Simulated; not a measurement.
The reference is MgSe in the rock salt structure (space group Fm-3m, No. 225).

```xyz
2
Lattice="0.0000 2.7540 2.7540 2.7540 0.0000 2.7540 2.7540 2.7540 0.0000" Properties=species:S:1:pos:R:3 pbc="T T T"
Mg     0.0000     0.0000     0.0000
Se     2.7540     2.7540     2.7540
```

Cartesian axes are those of the cell as printed.

Method: plane-wave PAW DFT at the PBE level (unnamed code 420 eV), no SOC.

Strains are applied to the cell and any free atomic positions relax.

One change was made to it. Results:

| quantity | base | after |
|---|---|---|
| energy relative to the base (free energy F) | 0 meV/atom | +3.2 meV/atom |
| shortest interatomic distance | 2.754 Å | 2.699 Å |

**Question.** Which change produced these results?
A. uniaxial strain ε_zz = +1.50 %
B. uniaxial strain ε_zz = −3.00 %
C. uniaxial strain ε_zz = +2.50 %
D. uniaxial strain ε_zz = −2.00 %

**Answer.** D, uniaxial strain ε_zz = −2.00 %. For comparison, the shortest interatomic distance in the other runs: uniaxial strain ε_zz = +1.50 % gives 2.754 Å; uniaxial strain ε_zz = −3.00 % gives 2.671 Å; uniaxial strain ε_zz = +2.50 % gives 2.754 Å.

No phonon test of stability was made.
